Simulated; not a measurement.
**Wurtzite InSb, response to strain**

Start from InSb in the wurtzite structure (space group P6_3mc, No. 186; a = 4.597 Å, c = 7.565 Å; a metastable polytype known from nanowires; bulk InSb is zinc blende). Axes: x lies along a and z along c of the hexagonal cell.

Strains are applied to the cell and any free atomic positions relax.

Level of theory: PBEsol, PAW, 420 eV (no SOC).

Notes on the quantities. energy relative to the base: free energy F.

| case | shortest interatomic distance | energy relative to the base | space group |
|---|---|---|---|
| base | 2.820 Å | 0 meV/atom | P6_3mc (No. 186) |
| tensor shear ε_xy = +2.68 % | 2.806 Å | +6.3 meV/atom | P2_1 (No. 4) |
| tensor shear ε_xy = +0.71 % | [?] | [?] | P2_1 (No. 4) |
| tensor shear ε_yz = −1.30 % | 2.813 Å | +1.2 meV/atom | Cm (No. 8) |

**Question.** Complete the table.

**Answer.** 
- tensor shear ε_xy = +0.71 %, shortest interatomic distance: 2.816 Å
- tensor shear ε_xy = +0.71 %, energy relative to the base: +0.4 meV/atom

Whether these cells are dynamically stable was not tested. All final runs are without spin polarisation.
